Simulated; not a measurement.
Start of a relaxation of (ScN)6/(TiC)6 rock salt (001) superlattice on ScN:

```
CELL_PARAMETERS angstrom
      3.19008     0.00000     0.00000
      0.00000     3.19008     0.00000
      0.00000     0.00000    26.15179
ATOMIC_POSITIONS crystal
  Sc 0.00000 0.00000 0.00000
  N  0.50000 0.50000 0.00000
  Sc 0.50000 0.50000 0.08625
  N  0.00000 0.00000 0.08625
  Sc 0.00000 0.00000 0.17251
  N  0.50000 0.50000 0.17251
  Sc 0.50000 0.50000 0.25876
  N  0.00000 0.00000 0.25876
  Sc 0.00000 0.00000 0.34501
  N  0.50000 0.50000 0.34501
  Sc 0.50000 0.50000 0.43126
  N  0.00000 0.00000 0.43126
  Ti 0.00000 0.00000 0.51460
  C  0.50000 0.50000 0.51460
  Ti 0.50000 0.50000 0.59501
  C  0.00000 0.00000 0.59501
  Ti 0.00000 0.00000 0.67543
  C  0.50000 0.50000 0.67543
  Ti 0.50000 0.50000 0.75584
  C  0.00000 0.00000 0.75584
  Ti 0.00000 0.00000 0.83625
  C  0.50000 0.50000 0.83625
  Ti 0.50000 0.50000 0.91667
  C  0.00000 0.00000 0.91667
```

Level of theory: PBE (plane waves to 420 eV, PAW). Scalar-relativistic, without spin–orbit coupling; the runs are not spin-polarised. Its k-point mesh 12×12×2, Fermi–Dirac width 0.05 eV.

Held fixed: cell quantities a, b, angles; free forces relaxed under 0.02 eV/Å.

Problem. What does it relax into, and how much energy is released?

Solution. The energy falls by 0.074 eV, and the end has space group P4/nmm, which the start had and the run cannot lower.

```
CELL_PARAMETERS angstrom
      3.19008     0.00000     0.00000
      0.00000     3.19008     0.00000
      0.00000     0.00000    26.33842
ATOMIC_POSITIONS crystal
  Sc 0.00000 0.00000 0.00218
  N  0.50000 0.50000 0.00095
  Sc 0.50000 0.50000 0.08737
  N  0.00000 0.00000 0.08740
  Sc 0.00000 0.00000 0.17290
  N  0.50000 0.50000 0.17279
  Sc 0.50000 0.50000 0.25836
  N  0.00000 0.00000 0.25847
  Sc 0.00000 0.00000 0.34389
  N  0.50000 0.50000 0.34386
  Sc 0.50000 0.50000 0.42909
  N  0.00000 0.00000 0.43031
  Ti 0.00000 0.00000 0.51296
  C  0.50000 0.50000 0.51422
  Ti 0.50000 0.50000 0.59441
  C  0.00000 0.00000 0.59415
  Ti 0.00000 0.00000 0.67509
  C  0.50000 0.50000 0.67526
  Ti 0.50000 0.50000 0.75618
  C  0.00000 0.00000 0.75600
  Ti 0.00000 0.00000 0.83685
  C  0.50000 0.50000 0.83712
  Ti 0.50000 0.50000 0.91831
  C  0.00000 0.00000 0.91705
```
